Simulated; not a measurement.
Input:

```
CELL_PARAMETERS angstrom
      2.69428     0.00000     0.00000
     -1.34714     2.33331     0.00000
      0.00000     0.00000     4.37602
ATOMIC_POSITIONS crystal
  Be 0.33333 0.66667 0.00016
  Be 0.66667 0.33333 0.50016
  O  0.33333 0.66667 0.37734
  O  0.66667 0.33333 0.87734
```

Space group of this cell: P6_3mc, wurtzite. The cell is taken as given; by r2SCAN its mean pressure is -0.9 GPa.

These are r2SCAN (plane waves, PAW) values and carry that method's errors.

The current runs along the normal of the first two printed vectors; no spin-orbit coupling. Scaled by the factor s: all lengths (ions clamped). The meshes follow the cell: 18×18×8 and 18×18 across at s = 0.98, 18×18×8 and 18×18 across at s = 1.00, 12×12×8 and 12×12 across at s = 1.02.

```tsv
s	mean pressure (GPa)	slowest mid-gap decay constant κ (1/Å)
0.98	14.1	?
1.00	-0.9	0.487
1.02	-12.7	0.463
```

Problem. Take the slope of the slowest mid-gap decay constant κ against ln s from the two given rows, extrapolate to s = 0.98, and say what the run there gives.

Solution. Slope = (0.463 − 0.487) / ln 1.02 = -1.21 1/Å. The line gives 0.487 + (-1.21) × ln 0.98 = 0.511 1/Å. The run gives 0.511 1/Å, as the line does.
